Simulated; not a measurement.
# Effect of x(Pb) = 0.5, 12 atoms, Pmma on WS2

Base system: WS₂ in the 2H-MoS2 type structure (space group P6_3/mmc, No. 194; a = 3.1700 Å, c = 12.4918 Å; layered, stacked along the Cartesian z axis).

The other end (x = 1) is Pb2W (space group P6_3/mmc, No. 194; a hypothetical phase, not in the database extracts checked; layered, stacked along the Cartesian z axis): 24.44 Å³/atom, gap zero; this end may not be an ambient phase.

Modification: Pb replaces 50.0 % of the S, ordered in a cell of 12 atoms (starting symmetry Pmma) and fully relaxed.

Calculations: r2SCAN+rVV10/PAW, no spin-orbit coupling. k-mesh 4×15×9 (Γ-centred); smearing 0.05 eV (Fermi–Dirac), for the changed cell.

| quantity | base | changed | shift |
|---|---|---|---|
| volume per atom | 18.12 Å³ | 20.58 Å³ | +2.46 Å³ |
| density | 7.58 g/cm³ | 11.38 g/cm³ | +3.80 g/cm³ |
| shortest interatomic distance | 4.548 bohr | 4.510 bohr | -0.038 bohr |
| band gap | 1.13 eV | zero | – |
| deviation of the volume from the linear (Vegard-type) interpolation | – | -3.3 % | – |

Cost of the whole job for the changed cell (relaxation, final SCF and bands): roughly 80 core-minutes.

Each cell is one ordered arrangement of few atoms, which overstates ordering effects compared with a random alloy. Spin-orbit coupling, missing from the scalar runs, can matter with W. Whether these cells are dynamically stable was not tested. All final runs are without spin polarisation. Pb2W changed shape or symmetry markedly on relaxing and may have left the parent's structure type. Under x(Pb) = 0.5, 12 atoms, Pmma the cell changed shape so far that it is another structure.
